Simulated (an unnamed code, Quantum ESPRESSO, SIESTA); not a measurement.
# One structure in several programs: the (001) slab of CsBr (cut from a parent of space group no. 221; 6 atoms in the cell)

Self-consistent single point.

```yaml
crystal:
  lattice:
    - [4.32562, 0.00000, 0.00000]
    - [0.00000, 4.32562, 0.00000]
    - [0.00000, 0.00000, 24.81410]
  atoms:
    - { symbol: Cs, position: [0.99087, 0.99890, 0.36931] }
    - { symbol: Cs, position: [0.01011, 0.00761, 0.54247] }
    - { symbol: Cs, position: [0.00762, 0.99636, 0.71659] }
    - { symbol: Br, position: [0.49608, 0.49174, 0.28336] }
    - { symbol: Br, position: [0.48780, 0.50148, 0.45972] }
    - { symbol: Br, position: [0.50752, 0.50391, 0.62855] }
```

Shared settings, as the unnamed code writes them: kpoints.mp_grid.grid = 7 7 1; scf.occupations.method = fermi_dirac; scf.occupations.width = 0.1 eV. Potentials and cutoffs stand in the table.

```csv
code,model,largest force (eV/Å),cutoff
Quantum ESPRESSO,"PBE, PseudoDojo standard norm-conserving (PBE) pseudopotentials",0.644,50 Ry
unnamed code,"PBE, PAW files",0.644,420 eV
SIESTA,"GGA PBE, numerical atomic orbitals DZP, PseudoDojo PBE standard norm-conserving potentials (rewritten from UPF to PSML)",0.496,grid 300 Ry
```

Size of the force on each atom (eV/Å): Sizes of forces hide their directions.

```json
[
 {"code": "Quantum ESPRESSO", "Cs1": "0.604", "Cs2": "0.473", "Cs3": "0.273", "Br4": "0.346", "Br5": "0.362", "Br6": "0.644"},
 {"code": "unnamed code", "Cs1": "0.604", "Cs2": "0.472", "Cs3": "0.271", "Br4": "0.343", "Br5": "0.361", "Br6": "0.644"},
 {"code": "SIESTA", "Cs1": "0.489", "Cs2": "0.350", "Cs3": "0.150", "Br4": "0.291", "Br5": "0.208", "Br6": "0.496"}
]
```

On the unnamed code's run: spin polarisation is off, though cut faces can carry moments; the slab shows no gap. The two faces of this cut differ, and no dipole correction was used.

The spread over the programs that give each value: largest force within 0.148 eV/Å.

SIESTA uses small atom-centred bases, whose incompleteness enters pressures, forces and empty levels differently from a plane-wave cutoff. In the force vectors, SIESTA (by 0.163) lies more than 0.08 eV/Å from the median of the plane-wave programs.

The starting cell comes from a database of computed structures (which also holds hypothetical and non-ambient phases and stackings), without a prior relaxation at this level. The slab is cut from that crystal, and its faces are unrelaxed. Its atoms were displaced at random.

Left out of this page: CP2K (on another mesh).

Keys are those of the unnamed code.
